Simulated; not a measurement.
Subject: the energy of the reaction as written. Reaction: 4/9 cell B + 5/18 N2 (gas) → cell A. The sign is products less reactants.

Cell A: a slab of Ir (fcc, Fm-3m) cut along (111), 21 atoms, hexagonal cell of 5.48 Å (26.0 Å²), symmetry P3m1 within 0.02 Å, 10.0 Å thick under 16 Å of vacuum, in-plane vectors held at the crystal's; planes from bottom to top: Ir4 × 5 | N, its two faces unlike (dipole correction applied); added, foreign or displaced atoms, above the top plane: N bound to 3 Ir at 1.96 Å; spin state with PBE: run without spin, k-point mesh 10×10×1.
```yaml
crystal:
  lattice:
    - [5.47549, 0.00000, 0.00000]
    - [2.73774, 4.74191, 0.00000]
    - [0.00000, 0.00000, 26.45510]
  atoms:
    - { symbol: Ir, position: [0.83333, 0.33333, 0.30490] }
    - { symbol: Ir, position: [0.33352, 0.33296, 0.30469] }
    - { symbol: Ir, position: [0.83296, 0.83352, 0.30469] }
    - { symbol: Ir, position: [0.33352, 0.83352, 0.30469] }
    - { symbol: Ir, position: [0.00009, 0.99983, 0.38743] }
    - { symbol: Ir, position: [0.50000, 0.00000, 0.38750] }
    - { symbol: Ir, position: [0.00009, 0.50009, 0.38743] }
    - { symbol: Ir, position: [0.49983, 0.50009, 0.38743] }
    - { symbol: Ir, position: [0.16712, 0.16644, 0.47164] }
    - { symbol: Ir, position: [0.66644, 0.16644, 0.47164] }
    - { symbol: Ir, position: [0.16667, 0.66667, 0.47173] }
    - { symbol: Ir, position: [0.66644, 0.66712, 0.47164] }
    - { symbol: Ir, position: [0.83333, 0.33333, 0.55594] }
    - { symbol: Ir, position: [0.33326, 0.33347, 0.55549] }
    - { symbol: Ir, position: [0.83347, 0.83326, 0.55549] }
    - { symbol: Ir, position: [0.33326, 0.83326, 0.55549] }
    - { symbol: Ir, position: [0.99341, 0.01317, 0.64235] }
    - { symbol: Ir, position: [0.50000, 0.00000, 0.63783] }
    - { symbol: Ir, position: [0.99341, 0.49341, 0.64235] }
    - { symbol: Ir, position: [0.51317, 0.49341, 0.64235] }
    - { symbol: N, position: [0.16667, 0.66667, 0.68278] }
```

Cell B: a slab of Ir (fcc, Fm-3m) cut along (111), 46 atoms, hexagonal cell of 8.21 Å (58.4 Å²), symmetry P3m1 within 0.02 Å, 10.0 Å thick under 16 Å of vacuum, in-plane vectors held at the crystal's; planes from bottom to top: Ir9 × 5 | N; added, foreign or displaced atoms, above the top plane: N bound to 3 Ir at 1.96 Å; spin state with PBE: run without spin, k-point mesh 5×5×1.
```
Ir45N
1.0
    8.21323     0.00000     0.00000
    4.10661     7.11286     0.00000
    0.00000     0.00000    26.45510
Ir N
45 1
Cartesian
  8.21628   1.57888   8.05637
  2.73469   1.57888   8.05637
  5.47549   1.57707   8.05619
  9.58210   3.94323   8.05844
  4.10353   3.95337   8.05619
  6.84745   3.95337   8.05619
 10.95821   6.32673   8.05844
  5.47549   6.32607   8.05637
  8.20599   6.32673   8.05844
 -0.00633  -0.00366  10.25078
  2.74408  -0.00366  10.25078
  5.47549  -0.00123  10.24424
  1.36887   2.37827  10.25078
  4.11000   2.37291  10.23792
  6.84097   2.37291  10.23792
  2.73668   4.74252  10.24424
  5.47549   4.73800  10.23792
  8.21429   4.74252  10.24424
  1.36887   0.79032  12.44414
  4.10392   0.79079  12.47865
  6.84705   0.79079  12.47865
  2.73681   3.15870  12.47865
  5.47549   3.16127  12.47310
  8.21416   3.15870  12.47865
  4.10837   5.53432  12.47865
  6.84260   5.53432  12.47865
  9.58210   5.53223  12.47292
  8.20467   1.58558  14.70071
  2.74631   1.58558  14.70071
  5.47549   1.58801  14.69202
  9.58210   3.94244  14.70067
  4.11300   3.94790  14.69202
  6.83797   3.94790  14.69202
 10.95890   6.32712  14.70067
  5.47549   6.31266  14.70071
  8.20530   6.32712  14.70067
  0.00227   0.00131  16.87734
  2.73547   0.00131  16.87734
  5.47549  -0.04904  16.88329
  1.36887   2.36833  16.87734
  4.06560   2.34727  17.00318
  6.88538   2.34727  17.00318
  2.69527   4.76643  16.88329
  5.47549   4.78927  17.00318
  8.25570   4.76643  16.88329
  5.47549   3.16127  18.09177
```

Reference: an isolated N2 molecule (singlet) in a box of 11 × 11 × 13 Å.

All numbers come from an electronic-structure code, plane waves with PAW, the program's default PAW set, cutoff 420 eV, 500 eV for r2SCAN. The structures are at rest with PBE, within the held lattices; other levels are single points on them. Neutral cells; Fermi-Dirac smearing of at most 0.10 eV in the solids, energies taken to zero width. The lattices are those relaxed with PBE, so at other levels the solids can be strained, which adds to the spread. Larger cells are relaxed from a start prepared with the learned potential CHGNet, on a coarser mesh till forces fall under 0.03 eV/Å, which some starts already meet. A dispersion term (D3(BJ), or D4 for r2SCAN) was computed beside these levels and is taken off wherever the name lacks it. The PAW files were made for PBE and serve at the other functionals too. Space groups of crystals are read within 0.01 Å. No zero-point or thermal terms. No structure search was made; lower ones may exist. Spin-orbit coupling is left out. No Hubbard U is applied. No correction for cell size. The cells' k-point meshes differ in density, so the last digit is unsettled. Cell A has symmetry P3m1 within 0.02 Å and got no random move, so less symmetric positions, which may lie lower, weren't tried. Cell B has symmetry P3m1 within 0.02 Å and got no random move, so less symmetric positions, which may lie lower, weren't tried.

Levels: PBE, PBE+D3(BJ), RPBE, r2SCAN, r2SCAN+D4.

Task: Do the levels agree on the sign?

Result: too close to call: PBE (0.10), PBE+D3(BJ) (-0.01), r2SCAN (0.03), r2SCAN+D4 (-0.02); uphill: RPBE (0.24) (values in eV; within 0.10 eV of zero counts as too close to call). The levels shown span 0.26 eV, from r2SCAN+D4 (-0.02) to RPBE (0.24).
